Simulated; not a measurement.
The reference is AgCl in the rock salt structure (space group Fm-3m, No. 225; a = 5.4475 Å). Axes: x, y, z lie along the cube axes.

Structures relaxed with PBEsol (PAW, no SOC).

Base:

Simulated powder pattern, Co Kα, λ = 1.79026 Å (kinematic, ideal powder, no thermal factors, no anomalous dispersion; the 8 strongest lines at most, above 2 %, up to 2θ = 90°):

```csv
2θ (°),I/Imax (%),hkl
33.07,52,(111)
38.37,100,(200)
55.39,66,(220)
66.05,23,(311)
69.39,22,(222)
82.19,11,(400)
```

Modification: biaxial strain −0.83 %, plane normal [111], relaxed out of plane (Cartesian); in-plane vectors clamped, the third vector and the atoms free.

Problem. How do the reflections move or split?

Solution. 
Simulated powder pattern, Co Kα, λ = 1.79026 Å (kinematic, ideal powder, no thermal factors, no anomalous dispersion; the 8 strongest lines at most, above 2 %, up to 2θ = 90°):

```tsv
2θ (°)	I/Imax (%)	hkl
32.60	13	(111)
33.27	38	(1 1 -1)
38.41	100	(200)
55.01	34	(220)
55.89	32	(2 0 -2)
66.22	11	(3 1 -1)
69.86	16	(2 2 -2)
82.29	11	(400)
```

The indices refer to the base's conventional cell; one index is shown for lines that coincide. The space group is now R-3m (No. 166).

No phonon test of stability was made.
